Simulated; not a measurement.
Defect: Be vacancy in BeSe (F-43m), charge state -2. The step: a nearby Be atom hops onto the vacant site; the atom moves 3.58 Å along (0.00, 0.49, -0.49) of the unit cell; the moving atom starts with neighbours Se at 2.17, Se at 2.25, 2 Se at 2.27 Å and ends with Se at 2.17, Se at 2.25, 2 Se at 2.27 Å. DFT values are from the program (plane-wave PAW, 420 eV unless said) in a cell of 64 host sites, spin-restricted, static, with no finite-size correction. The charge state is imposed; whether it is stable for some Fermi level was not computed. Forms of the defect that were not tried may lie lower. For the PBE band: the saddle point's order was not checked, and it lies on a symmetry element of the cell, where a band can be held.

```tsv
Level	Forward barrier (eV)	Cost of the band or of the saddle's single point
CHGNet universal potential (has no charge state), its own band	1.05	-
PBE, the Γ point alone, band relaxed	1.58	roughly 8 core-minutes
PBE, a 2×2×2 k-point mesh shifted by half a step, same geometries	1.57	roughly 2.5 core-minutes
HSE06, Γ point alone, same geometries	…	roughly 6 core-minutes
```

### Question
Complete the blanks.

### Answer

- HSE06, Γ point alone, same geometries, Forward barrier (eV): 1.69

The program is a quantum-chemistry and plane-wave code.
